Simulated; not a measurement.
**A computed series for La2O3: carrier doping**

Start from La₂O₃ (space group P-3m1, No. 164; a = 3.9404 Å, c = 6.1883 Å).

Carriers are added at fixed cell with a uniform background, and the atoms are relaxed at each doping, so the gaps include their shifts; all runs are without spin polarisation, so magnetism of the carriers was not tested; the Fermi–Dirac width is that of 300 K.

Level of theory: PBE, PAW, 420 eV (scalar-relativistic without spin-orbit coupling), earlier PAW set.

Notes on the quantities. Fermi level from band edge: Fermi level relative to the doped band's edge (positive inside the band; to 0.05 eV).

| change | Fermi level from band edge | gap between the host's bands | gap character |
|---|---|---|---|
| undoped | – | 3.83 eV | indirect, L → M |
| electrons 2.0×10^21 cm⁻³ | +0.10 eV | 3.84 eV | indirect, H–A (29 % along) → M |
| electrons 3.0×10^21 cm⁻³ | +0.15 eV | 3.83 eV | indirect, H–A (29 % along) → K |
| electrons 5.0×10^21 cm⁻³ | +0.20 eV | 3.80 eV | indirect, H–A (21 % along) → K |
| electrons 7.0×10^21 cm⁻³ | +0.30 eV | 3.78 eV | indirect, H–A (21 % along) → K |
| holes 2.0×10^21 cm⁻³ | +0.05 eV | 3.94 eV | indirect, H–A (29 % along) → M |
| holes 3.0×10^21 cm⁻³ | +0.05 eV | 3.99 eV | indirect, H–A (21 % along) → M |
| holes 5.0×10^21 cm⁻³ | +0.10 eV | 4.08 eV | indirect, H–A (21 % along) → M |
| holes 7.0×10^21 cm⁻³ | +0.10 eV | 4.17 eV | indirect, H–A (21 % along) → M |

Charged cell with a jellium background: band edges are those of the host's band count, energies are not comparable with the neutral cell, and many-body gap narrowing is missing. No phonon test of stability was made.
